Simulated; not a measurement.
The reference is TaN in the rock salt structure (space group Fm-3m, No. 225; a = 4.417 Å). Axes: x, y, z lie along the cube axes.

All numbers come from PBE (PAW; 420 eV plane waves; spin-orbit coupling left out).

Strains are applied to the cell and any free atomic positions relax; under biaxial strain the out-of-plane vector relaxes too.

One change was made to it. Results:

| quantity | base | after |
|---|---|---|
| pressure (mean of the normal stresses, compression positive) | 0.0 GPa | -2.1 GPa |
| energy relative to the base (free energy F) | 0 meV/atom | +3.6 meV/atom |
| shortest interatomic distance | 2.209 Å | 2.196 Å |

### Question
What was done to the base?
A. strain tensor (xx, yy, zz, yz, xz, xy) = (+0.34, +0.94, −0.56, −0.79, −0.34, −0.82) %
B. uniaxial strain ε_zz = −0.54 %
C. uniaxial strain ε_zz = −1.31 %
D. biaxial strain −3.63 %, plane normal [001], relaxed out of plane
E. strain tensor (xx, yy, zz, yz, xz, xy) = (+0.64, +1.80, −0.83, +0.31, −0.43, +1.24) %

### Answer
A, strain tensor (xx, yy, zz, yz, xz, xy) = (+0.34, +0.94, −0.56, −0.79, −0.34, −0.82) %. For comparison, the pressure in the other runs: uniaxial strain ε_zz = −0.54 % gives 1.8 GPa; biaxial strain −3.63 %, plane normal [001], relaxed out of plane gives 23.2 GPa; strain tensor (xx, yy, zz, yz, xz, xy) = (+0.64, +1.80, −0.83, +0.31, −0.43, +1.24) % gives -4.6 GPa; uniaxial strain ε_zz = −1.31 % gives 4.6 GPa.

Without a gap, meshes like the base's 18×18×18 leave anisotropic stresses uncertain by several tenths of a GPa, and small strain energies with them. No phonon test of stability was made. All final runs are without spin polarisation. This is not the structure that TaN has at room temperature and ambient pressure.
